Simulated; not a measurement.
Li2O (antifluorite), {111} plane, cut in the gap of 0.67 Å between Li and O layers, slip along 1/2<112>. One fault in a tilted cell, atoms relaxed along the normal alone, height held, which raises the peaks. The relaxation kept the symmetry of its start, so a lower minimum of less symmetry isn't excluded. Γ-centred 9×9×2 mesh, Fermi-Dirac smearing of 0.05 eV. On the geometry relaxed with PBE (plane waves, PAW), PBE's highest fault energy of the shifts 1/6, 1/3, 1/2 and 2/3 is 4.06 J/m². Spin-orbit coupling is left out.

Question: What does r2SCAN give on the same geometry, and which way does PBE differ? What does the single point cost against one with a GGA (PBEsol)?

Answer: 4.23 J/m²: PBE lies below it by 4 %. The others differ from it by -13 % (LDA), -6 % (PBEsol). A single point costs roughly 2 times PBEsol's, in part because r2SCAN ran at a higher cutoff (500 eV against 420 eV). r2SCAN is a yardstick, not the exact value, and runs at PBE's lattice, where the bulk stands at -6.9 GPa in LDA, -2.4 GPa in PBEsol, -2.8 GPa in r2SCAN.
